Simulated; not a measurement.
Worked example: self-consistent single point of TlBr (Pm-3m, 2 atoms in the cell) in the unnamed code.

Level of theory: PBE0, default PAW files made with PBE (plane waves; the unnamed code).

```xyz
2
Lattice="4.0231 0.0000 0.0000 0.0000 4.0231 0.0000 0.0000 0.0000 4.0231" Properties=species:S:1:pos:R:3 pbc="T T T"
Tl     0.0000     0.0000     0.0000
Br     2.0116     2.0116     2.0116
```

Reference input (self-consistent single point, DFT, PBE0, plane waves, default PAW files made with PBE): basis.ecutwfc = 420 eV; kpoints.mp_grid.grid = 6 6 6; hamiltonian.xc = pbe0; hamiltonian.pseudopotentials = {kind: paw} (the program's default PAW files); scf.occupations.method = fixed. This run's input differs from it in these lines:

Unnamed-code input:
```diff
@@ -9,3 +9,3 @@
 basis:
-  ecutwfc: 420.0
+  ecutwfc: 250.0
 kpoints:
```

Output, abridged:

```
   [... inner SCF lines left out ...]
SCF 1 stopped early in 3 iterations: F = -14228.137742 eV  dr2 = 3.57e-4
Functional: x = 0.75 pbe(κ = 0.804, μ = 0.2195149727645171) + 0.25 exact, c = pbe(β = 0.06672455060314922)
Exchange kernel: α = 0.2500, full range, Wigner–Seitz truncation, v(0) = 19969.5819 eV·Å³, q-mesh 6×6×6, nearest image of the exchange supercell L = 24.14 Å, …
SCF 2 stopped early in 6 iterations: F = -14230.492191 eV  dr2 = 1.14e-6
hybrid outer 1: dexx = +7.236e-3 eV, tail = 1.23e-5 eV
Exchange kernel: α = 0.2500, full range, Wigner–Seitz truncation, v(0) = 19969.5819 eV·Å³, q-mesh 6×6×6, nearest image of the exchange supercell L = 24.14 Å, …
SCF 3 converged in 5 iterations: F = -14230.492295 eV  dr2 = 3.65e-9
hybrid outer 2: dexx = +2.559e-7 eV, tail = 1.33e-8 eV, Δε = 2.54e-3 eV (about 8.18e-5 eV left of the loop's levels)
the search or the solves at the SCF's close seem to have found levels that the self-consistency loop had missed (the run counts 1) …
hybrid SCF converged: 2 outer / 11 inner (+3 warm-up), last move |dexx| = 2.56e-7 eV, tail = 1.33e-8 eV
Stability not checked (fock_operator)
Free energy (F): -14230.492295 eV
Frozen-core exchange: fock
Internal energy: -14230.492295 eV  (E = F + TS)
E sigma→0 (E₀):  -14230.492295 eV
Fermi energy:    3.857637 eV
--- Forces (eV/Å), atoms counted from 1 ---
  atom   1  Tl    -0.00000000     0.00000000     0.00000000
  atom   2  Br     0.00000000    -0.00000000    -0.00000000
--- Stress (GPa, compression-positive) ---
        0.102627      -0.000000       0.000000
        0.000000       0.102627       0.000000
        0.000000       0.000000       0.102627
  P = ⅓ Tr σ = 0.1026 GPa (1.026 kbar)
  The stress holds the Pulay correction. Without it, at fixed plane waves, as pw.x and ABINIT print it: P = -14.3977 GPa
```

The run converged, with 14 iterations in all over 3 SCF loops. Against the reference run the free energy rises by 418 meV/atom, the pressure moves little (0.09 to 0.10 GPa) and the gap on the mesh goes from 3.270 to 3.314 eV.

The starting cell comes from a database of computed structures (which also holds hypothetical and non-ambient phases and stackings), without a prior relaxation at this level. Its lattice was rescaled by a random factor within 2.5 % of one. Spin-orbit coupling is off. The unnamed code's pressure includes its estimate of the finite-basis (Pulay) stress. Without the estimate this run gives -14.40 GPa. The cutoff lies below the one recommended for these files.
